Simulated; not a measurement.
## TiC: response to strain

The parent structure is TiC in the rock salt structure (space group Fm-3m, No. 225; a = 4.333 Å; relaxed with 0.1 eV smearing). Axes: x, y, z lie along the cube axes.

Strains are applied to the cell and any free atomic positions relax; under biaxial strain the out-of-plane vector relaxes too.

The values are results of PBE, PAW, 420 eV (no spin-orbit coupling), not measurements.

Notes on the quantities. energy relative to the base: free energy F.

```tsv
variant	energy relative to the base	volume per atom
base	0 meV/atom	10.17 Å³
biaxial strain −3.00 %, plane normal [001], relaxed out of plane	+36 meV/atom	9.71 Å³
biaxial strain −2.50 %, plane normal [001], relaxed out of plane	+25 meV/atom	9.79 Å³
biaxial strain −1.50 %, plane normal [001], relaxed out of plane	+8.6 meV/atom	9.94 Å³
biaxial strain −0.50 %, plane normal [001], relaxed out of plane	+0.9 meV/atom	10.09 Å³
biaxial strain +0.50 %, plane normal [001], relaxed out of plane	+0.9 meV/atom	10.25 Å³
biaxial strain +1.00 %, plane normal [001], relaxed out of plane	+3.5 meV/atom	10.33 Å³
biaxial strain +1.50 %, plane normal [001], relaxed out of plane	+7.8 meV/atom	10.41 Å³
biaxial strain +2.50 %, plane normal [001], relaxed out of plane	+21 meV/atom	10.57 Å³
biaxial strain +3.00 %, plane normal [001], relaxed out of plane	+30 meV/atom	10.65 Å³
```

No phonon test of stability was made. All final runs are without spin polarisation.
